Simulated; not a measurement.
Results of r²SCAN+SOC (plane waves, PAW) for In2Ge2O7 (Fd-3m, No. 227, 22 atoms in the cell; start mp-1190319).

Numerical settings: plane-wave cutoff 560 eV, 6×6×6 k mesh, Fermi–Dirac smearing 0.01 eV, PAW data made under PBE.

Cell (relaxed with PBEsol):

In2Ge2O7 is taken in the cubic space group Fd-3m, origin choice 1 (No. 227), Pearson symbol cF88. Cell: a = b = c = 9.7610 Å, α = β = γ = 90.00°. In on 16c has 2 O at 2.113 Å and 6 O at 2.397 Å. Ge on 16d has 6 O at 1.892 Å (octahedral). O1 on 8a is coordinated by 4 In at 2.113 Å (tetrahedral). O2 on 48f has 2 Ge at 1.892 Å and 2 In at 2.397 Å. (Neighbours: up to the widest gap in distance over summed covalent radii, below 1.35, at either atom; cation-cation and far metal-metal contacts left out.)
(The calculation used a cell of 22 atoms; values per cell refer to that cell.)

Question: Estimate the band gap that the calculation returns.

Answer: 
band gap: 2.01 eV (on the SCF k mesh)

Note: cell and atoms aren't relaxed at this level (largest force component 0.18 eV/Å, pressure -1.8 GPa).

Static lattice: no zero-point or thermal effects.

Computing time: roughly 13 core-minutes.

A start named mp-… is a Materials Project structure, which need not be a measured phase.
